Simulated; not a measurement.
Consider the energy change from cell B to cell A (net 1 C added and 2 F added, other atoms rearranged, in a slab cell with eight atoms a plane). Reaction: cell B + C (graphite) + 2 HF (gas) → cell A + H2 (gas). A negative value means that the right-hand side lies lower.

Cell A: a slab of Si (diamond, Fd-3m) cut along (100), 91 atoms, rectangular cell of 7.67 × 15.33 Å (117.6 Å²), symmetry P1 within 0.02 Å, 13.2 Å thick under 16 Å of vacuum, in-plane vectors held at the crystal's; planes from bottom to top: H8 | Si8H8 | Si8 × 7 | CF8 | F2, its two faces unlike (dipole correction applied); added, foreign or displaced atoms, above the top plane and below the bottom plane and within the planes: SiF bound through Si to 3 Si at 2.34–2.42 Å; CF3Si bound through Si to 3 Si at 2.34–2.41 Å; SiF bound through Si to 3 Si at 2.35–2.42 Å; SiF bound through Si to 3 Si at 2.35–2.43 Å; 15 times H bound to 1 Si at 1.50 Å; H bound to 1 Si at 1.51 Å and others; spin state with PBE: run without spin, k-point mesh 3×2×1.
```
CELL_PARAMETERS angstrom
      7.66652     0.00000     0.00000
      0.00000    15.33304     0.00000
      0.00000     0.00000    29.13373
ATOMIC_POSITIONS crystal
  Si 0.00010 0.99012 0.30742
  Si 0.00012 0.23957 0.31064
  Si 0.00011 0.48955 0.30769
  Si 0.00011 0.73902 0.31043
  Si 0.50011 0.98989 0.30764
  Si 0.50012 0.23934 0.31067
  Si 0.50011 0.48961 0.30774
  Si 0.50011 0.73911 0.31049
  Si 0.24985 0.01432 0.35122
  Si 0.25014 0.26476 0.35430
  Si 0.25001 0.51402 0.35138
  Si 0.25001 0.76441 0.35409
  Si 0.75036 0.01428 0.35124
  Si 0.75010 0.26476 0.35430
  Si 0.75020 0.51402 0.35138
  Si 0.75021 0.76440 0.35410
  Si 0.24997 0.13688 0.39914
  Si 0.25020 0.39138 0.39948
  Si 0.25001 0.63667 0.39914
  Si 0.24969 0.89129 0.39902
  Si 0.75028 0.13686 0.39913
  Si 0.75002 0.39138 0.39949
  Si 0.75021 0.63666 0.39914
  Si 0.75050 0.89126 0.39905
  Si 0.00011 0.13279 0.44553
  Si 0.00012 0.38836 0.44577
  Si 0.00010 0.63268 0.44553
  Si 0.00013 0.88828 0.44549
  Si 0.50014 0.13302 0.44539
  Si 0.50010 0.38871 0.44589
  Si 0.50011 0.63256 0.44543
  Si 0.50005 0.88859 0.44510
  Si 0.00011 0.01040 0.49458
  Si 0.00012 0.26046 0.48909
  Si 0.00011 0.51058 0.49482
  Si 0.00007 0.76048 0.48894
  Si 0.50011 0.01053 0.49424
  Si 0.50015 0.26062 0.48906
  Si 0.50010 0.51089 0.49511
  Si 0.49997 0.76079 0.48835
  Si 0.25074 0.01067 0.54164
  Si 0.25018 0.26093 0.53458
  Si 0.24948 0.51090 0.54236
  Si 0.25120 0.76074 0.53408
  Si 0.74949 0.01069 0.54164
  Si 0.75009 0.26099 0.53460
  Si 0.75073 0.51092 0.54235
  Si 0.74882 0.76088 0.53402
  Si 0.25068 0.14044 0.58472
  Si 0.24969 0.38066 0.58534
  Si 0.25059 0.64151 0.58490
  Si 0.25157 0.88065 0.58453
  Si 0.74957 0.14048 0.58471
  Si 0.75059 0.38072 0.58538
  Si 0.74943 0.64165 0.58478
  Si 0.74872 0.88069 0.58454
  Si 0.00012 0.18037 0.62581
  Si 0.00018 0.33814 0.62649
  Si 0.99990 0.68418 0.62507
  Si 0.00018 0.84114 0.62539
  Si 0.50013 0.18148 0.62618
  Si 0.50011 0.33962 0.62640
  Si 0.50012 0.68143 0.62661
  Si 0.50014 0.83963 0.62646
  H  0.00004 0.02680 0.25985
  H  0.00016 0.89271 0.30125
  H  0.00012 0.27096 0.26203
  H  0.00010 0.14164 0.30711
  H  0.00010 0.52579 0.26002
  H  0.00011 0.39211 0.30170
  H  0.00010 0.77068 0.26187
  H  0.00010 0.64112 0.30680
  H  0.50016 0.02629 0.26000
  H  0.50007 0.89245 0.30160
  H  0.50012 0.27065 0.26204
  H  0.50014 0.14139 0.30720
  H  0.50012 0.52589 0.26008
  H  0.50010 0.39217 0.30173
  H  0.50012 0.77067 0.26191
  H  0.50010 0.64119 0.30691
  F  0.00012 0.14315 0.67785
  F  0.00037 0.37087 0.67929
  F  0.00019 0.87816 0.67746
  F  0.50014 0.14440 0.67824
  F  0.49997 0.37610 0.67857
  F  0.50035 0.64195 0.67806
  F  0.50006 0.87756 0.67832
  C  0.99808 0.64411 0.68883
  F  0.85691 0.67503 0.71186
  F  0.99293 0.55534 0.69135
  F  0.14239 0.67088 0.71191
```

Cell B: a slab of Si (diamond, Fd-3m) cut along (100), 88 atoms, rectangular cell of 7.67 × 15.33 Å (117.6 Å²), symmetry Pma2 within 0.02 Å, 12.2 Å thick under 16 Å of vacuum, in-plane vectors held at the crystal's; planes from bottom to top: H8 | Si8H8 | Si8 × 7 | F8, its two faces unlike (dipole correction applied); added, foreign or displaced atoms, above the top plane and below the bottom plane and within the planes: four times Si2F2 bound through Si to 2 Si at 2.35 Å; 12 times H bound to 1 Si at 1.50 Å; four times H bound to 1 Si at 1.51 Å; spin state with PBE: run without spin, k-point mesh 3×2×1.
```yaml
crystal:
  lattice:
    - [7.66652, 0.00000, 0.00000]
    - [0.00000, 15.33304, 0.00000]
    - [0.00000, 0.00000, 27.99998]
  atoms:
    - { symbol: Si, position: [0.00000, 0.02322, 0.31955] }
    - { symbol: Si, position: [0.00000, 0.27384, 0.32242] }
    - { symbol: Si, position: [0.00000, 0.52322, 0.31955] }
    - { symbol: Si, position: [0.00000, 0.77384, 0.32242] }
    - { symbol: Si, position: [0.50000, 0.97678, 0.31955] }
    - { symbol: Si, position: [0.50000, 0.22616, 0.32242] }
    - { symbol: Si, position: [0.50000, 0.47678, 0.31955] }
    - { symbol: Si, position: [0.50000, 0.72616, 0.32242] }
    - { symbol: Si, position: [0.25000, 0.00000, 0.36535] }
    - { symbol: Si, position: [0.25000, 0.25000, 0.36826] }
    - { symbol: Si, position: [0.25000, 0.50000, 0.36535] }
    - { symbol: Si, position: [0.25000, 0.75000, 0.36826] }
    - { symbol: Si, position: [0.75000, 0.00000, 0.36535] }
    - { symbol: Si, position: [0.75000, 0.25000, 0.36826] }
    - { symbol: Si, position: [0.75000, 0.50000, 0.36535] }
    - { symbol: Si, position: [0.75000, 0.75000, 0.36826] }
    - { symbol: Si, position: [0.25005, 0.12279, 0.41518] }
    - { symbol: Si, position: [0.24995, 0.37721, 0.41518] }
    - { symbol: Si, position: [0.25005, 0.62279, 0.41518] }
    - { symbol: Si, position: [0.24995, 0.87721, 0.41518] }
    - { symbol: Si, position: [0.74995, 0.12279, 0.41518] }
    - { symbol: Si, position: [0.75005, 0.37721, 0.41518] }
    - { symbol: Si, position: [0.74995, 0.62279, 0.41518] }
    - { symbol: Si, position: [0.75005, 0.87721, 0.41518] }
    - { symbol: Si, position: [0.00000, 0.12051, 0.46338] }
    - { symbol: Si, position: [0.00000, 0.37609, 0.46342] }
    - { symbol: Si, position: [0.00000, 0.62051, 0.46338] }
    - { symbol: Si, position: [0.00000, 0.87609, 0.46342] }
    - { symbol: Si, position: [0.50000, 0.12391, 0.46342] }
    - { symbol: Si, position: [0.50000, 0.37949, 0.46338] }
    - { symbol: Si, position: [0.50000, 0.62391, 0.46342] }
    - { symbol: Si, position: [0.50000, 0.87949, 0.46338] }
    - { symbol: Si, position: [0.00000, 0.99862, 0.51449] }
    - { symbol: Si, position: [0.00000, 0.24853, 0.50857] }
    - { symbol: Si, position: [0.00000, 0.49862, 0.51449] }
    - { symbol: Si, position: [0.00000, 0.74853, 0.50857] }
    - { symbol: Si, position: [0.50000, 0.00138, 0.51449] }
    - { symbol: Si, position: [0.50000, 0.25147, 0.50857] }
    - { symbol: Si, position: [0.50000, 0.50138, 0.51449] }
    - { symbol: Si, position: [0.50000, 0.75147, 0.50857] }
    - { symbol: Si, position: [0.25000, 0.00000, 0.56369] }
    - { symbol: Si, position: [0.25000, 0.25000, 0.55591] }
    - { symbol: Si, position: [0.25000, 0.50000, 0.56369] }
    - { symbol: Si, position: [0.25000, 0.75000, 0.55591] }
    - { symbol: Si, position: [0.75000, 0.00000, 0.56369] }
    - { symbol: Si, position: [0.75000, 0.25000, 0.55591] }
    - { symbol: Si, position: [0.75000, 0.50000, 0.56369] }
    - { symbol: Si, position: [0.75000, 0.75000, 0.55591] }
    - { symbol: Si, position: [0.24995, 0.13001, 0.60841] }
    - { symbol: Si, position: [0.25005, 0.36999, 0.60841] }
    - { symbol: Si, position: [0.24995, 0.63001, 0.60841] }
    - { symbol: Si, position: [0.25005, 0.86999, 0.60841] }
    - { symbol: Si, position: [0.75005, 0.13001, 0.60841] }
    - { symbol: Si, position: [0.74995, 0.36999, 0.60841] }
    - { symbol: Si, position: [0.75005, 0.63001, 0.60841] }
    - { symbol: Si, position: [0.74995, 0.86999, 0.60841] }
    - { symbol: Si, position: [0.00000, 0.17120, 0.65130] }
    - { symbol: Si, position: [0.00000, 0.32927, 0.65133] }
    - { symbol: Si, position: [0.00000, 0.67120, 0.65130] }
    - { symbol: Si, position: [0.00000, 0.82927, 0.65133] }
    - { symbol: Si, position: [0.50000, 0.17073, 0.65133] }
    - { symbol: Si, position: [0.50000, 0.32880, 0.65130] }
    - { symbol: Si, position: [0.50000, 0.67073, 0.65133] }
    - { symbol: Si, position: [0.50000, 0.82880, 0.65130] }
    - { symbol: H, position: [0.00000, 0.12071, 0.31339] }
    - { symbol: H, position: [0.00000, 0.98697, 0.26996] }
    - { symbol: H, position: [0.00000, 0.37175, 0.31853] }
    - { symbol: H, position: [0.00000, 0.24193, 0.27196] }
    - { symbol: H, position: [0.00000, 0.62071, 0.31339] }
    - { symbol: H, position: [0.00000, 0.48697, 0.26996] }
    - { symbol: H, position: [0.00000, 0.87175, 0.31853] }
    - { symbol: H, position: [0.00000, 0.74193, 0.27196] }
    - { symbol: H, position: [0.50000, 0.01303, 0.26996] }
    - { symbol: H, position: [0.50000, 0.87929, 0.31339] }
    - { symbol: H, position: [0.50000, 0.25807, 0.27196] }
    - { symbol: H, position: [0.50000, 0.12825, 0.31853] }
    - { symbol: H, position: [0.50000, 0.51303, 0.26996] }
    - { symbol: H, position: [0.50000, 0.37929, 0.31339] }
    - { symbol: H, position: [0.50000, 0.75807, 0.27196] }
    - { symbol: H, position: [0.50000, 0.62825, 0.31853] }
    - { symbol: F, position: [0.00000, 0.13435, 0.70554] }
    - { symbol: F, position: [0.00000, 0.36608, 0.70557] }
    - { symbol: F, position: [0.00000, 0.63435, 0.70554] }
    - { symbol: F, position: [0.00000, 0.86608, 0.70557] }
    - { symbol: F, position: [0.50000, 0.13392, 0.70557] }
    - { symbol: F, position: [0.50000, 0.36565, 0.70554] }
    - { symbol: F, position: [0.50000, 0.63392, 0.70557] }
    - { symbol: F, position: [0.50000, 0.86565, 0.70554] }
```

Reference: C (graphite, P6₃/mmc), 4 atoms in the cell, k-point mesh 18×18×6 on the run's own vectors. Conventional cell: a = 2.4650 Å, b = 2.4650 Å, c = 6.7411 Å, α = 90.00°, β = 90.00°, γ = 120.00°.

Reference: an isolated H2 molecule (singlet) in a box of 11 × 11 × 13 Å.

Reference: an isolated HF molecule (singlet) in a box of 11 × 11 × 13 Å.

All numbers come from an electronic-structure code, plane waves with PAW, its PAW set soft_1, cutoff 420 eV. The structures are at rest with PBE+D3(BJ), within the held lattices; other levels are single points on them. HSE06 runs on coarser k-point meshes, mended by the PBE difference between the two meshes. Some cells are metallic or hold partly filled levels, where a hybrid on a coarse mesh is less sure. Neutral cells; Fermi-Dirac smearing of at most 0.05 eV in the solids, energies taken to zero width. The lattices are those relaxed with PBE+D3(BJ), so at other levels the solids can be strained, which adds to the spread. Larger cells are relaxed from a start prepared with the learned potential CHGNet, on a coarser mesh till forces fall under 0.03 eV/Å, which some starts already meet. A dispersion term (D3(BJ), or D4 for r2SCAN) was computed beside these levels and is taken off wherever the name lacks it. Space groups of crystals are read within 0.01 Å. Nuclei at rest; no vibrational terms. No structure search was made; lower ones may exist. Values are for these cell sizes. Cell B has symmetry Pma2 within 0.02 Å and got no random move, so less symmetric positions, which may lie lower, weren't tried.

Problem. Give the value at the level PBE.

Solution. 2.45 eV, for cell B + C (graphite) + 2 HF (gas) → cell A + H2 (gas).

Problem. How does the value move with the functional?

Solution. 
```json
[
 {"Level": "PBE+D3(BJ)", "value (eV)": "2.40", "less PBE": "-0.05"},
 {"Level": "HSE06", "value (eV)": "2.54", "less PBE": "0.09"}
]
```

The levels shown span 0.14 eV, from PBE+D3(BJ) (2.40) to HSE06 (2.54).
